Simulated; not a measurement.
The reference is NiO in the rock salt structure (space group Fm-3m, No. 225; a = 4.2132 Å; ferromagnetic; relaxed with 0.1 eV smearing). Axes: x, y, z lie along the cube axes.

Calculations: PBE, PAW, 420 eV (no SOC).

Base values:

The pressure is 0.0 GPa.

It is then changed as follows: compressive biaxial strain of 3.58 % in the plane normal to [110], as in epitaxy on a mismatched substrate; the out-of-plane cell vector and the atoms relax.

Task: What happens to the pressure and ratio −ε⊥/ε∥?

Result: The pressure (mean of the normal stresses, compression positive) goes from zero to 5.6 GPa; the ratio −ε⊥/ε∥ is 1.19.

Stability against distortions was not tested. No Hubbard U is applied and the magnetic state is the run's own (NiO ferromagnetic); other magnetic orders, which need larger cells, were not tried and can change the gap. In its common phase, real NiO is an antiferromagnetic insulator at low temperature.
